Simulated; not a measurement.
Defect migration in orthorhombic SrSnO3: interstitial H, charge state +1. The step: H moves alone to another site; the atom moves 1.32 Å along (0.06, -0.16, 0.03) of the unit cell; the moving atom starts with neighbours O at 0.99, O at 1.94 Å and ends with O at 1.00, O at 1.97 Å. A PBE band (plane-wave PAW, one k-point at (0.250, 0.250, 0.250), 80 host sites, 42 SCF runs with any check of the saddle's order, static, no finite-size correction) gives a forward barrier of 0.36 eV. The saddle point's order was not checked. The charge state is imposed; whether it is stable for some Fermi level was not computed. Sites that were not tried may lie lower. The start lies 0.045 eV above the lowest site run (PBE).

Single points at the band's start and saddle point can refine it. Rough cost of one point, in units of the band's mean SCF on the same machine:

| Level | Cost of one point |
|---|---|
| PBE, a 2×2×2 k-point mesh shifted by half a step | about 4 |
| r2SCAN at 500 eV, one k-point at (0.250, 0.250, 0.250) | under 2 |

Which of these move the barrier by more than 0.1 eV, and how far does each move it?

Not one does. PBE, a 2×2×2 k-point mesh shifted by half a step: 0.00 eV; r2SCAN at 500 eV, one k-point at (0.250, 0.250, 0.250): +0.05 eV. Each functional is compared with PBE at the same k-points.

The program is a first-principles code.
